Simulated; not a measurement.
Consider MoSe₂ in the 2H-MoS2 type structure (space group P6_3/mmc, No. 194; a = 3.228 Å, c = 12.347 Å; layered, stacked along the Cartesian z axis).

The values are results of PBEsol-D3(BJ) (PAW, spin-orbit coupling left out), not measurements.

Before the change:

The volume per atom is 18.57 Å³.

It is then changed as follows: the layers are restacked (two layers a cell, second shifted by a/√3 one way, start P-6m2; a/√3 is a third of the long diagonal of a hexagonal layer's cell, and shifts in brackets are in units of the in-plane vectors) and relaxed.

Starting cell:

```
CELL_PARAMETERS angstrom
     -1.61390    -2.79535     0.00000
     -1.61390     2.79535     0.00000
      0.00000     0.00000   -12.34694
ATOMIC_POSITIONS crystal
  Se 0.66667 0.33333 0.00000
  Mo 0.33333 0.66667 0.86470
  Se 0.66667 0.33333 0.72941
  Se 0.00000 0.00000 0.50000
  Mo 0.66667 0.33333 0.36470
  Se 0.00000 0.00000 0.22941
```

Task: Predict the new energy relative to the base and volume per atom.

Result: The energy rises by 1 meV/atom; the volume per atom shrinks by 0.03 Å³ to 18.54 Å³.

No phonon test of stability was made.
